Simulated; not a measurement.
A structure of wurtzite AlN, (10-10) cell, strained to AlN +1.0% (held in plane at the lattice of AlN strained by +1 %) off equilibrium:

```yaml
crystal:
  lattice:
    - [3.16153, 0.00000, 0.00000]
    - [0.00000, 5.06833, 0.00000]
    - [0.00000, 0.00000, 5.38381]
  atoms:
    - { symbol: Al, position: [0.00000, 0.00000, 0.00000] }
    - { symbol: N, position: [0.00000, 0.37600, 0.00000] }
    - { symbol: Al, position: [0.50000, 0.50000, 0.16667] }
    - { symbol: N, position: [0.50000, 0.87600, 0.16667] }
    - { symbol: Al, position: [0.50000, 0.00000, 0.50000] }
    - { symbol: N, position: [0.50000, 0.37600, 0.50000] }
    - { symbol: Al, position: [0.00000, 0.50000, 0.66667] }
    - { symbol: N, position: [0.00000, 0.87600, 0.66667] }
```

Level of theory: PBE (plane waves to 420 eV, PAW). Scalar-relativistic, without spin–orbit coupling. Its k-point mesh 10×6×6, Fermi–Dirac width 0.01 eV.

Q: What forces act on the atoms (eV/Å, in the order given), and what is the pressure?

A: 
| atom | Fx | Fy | Fz |
|---|---|---|---|
| Al1 | 0.000 | -0.245 | 0.123 |
| N2 | 0.000 | 0.245 | 0.150 |
| Al3 | 0.000 | -0.245 | -0.123 |
| N4 | 0.000 | 0.245 | -0.150 |
| Al5 | 0.000 | -0.245 | 0.123 |
| N6 | 0.000 | 0.245 | 0.150 |
| Al7 | 0.000 | -0.245 | -0.123 |
| N8 | 0.000 | 0.245 | -0.150 |

Pressure: -2.26 GPa.
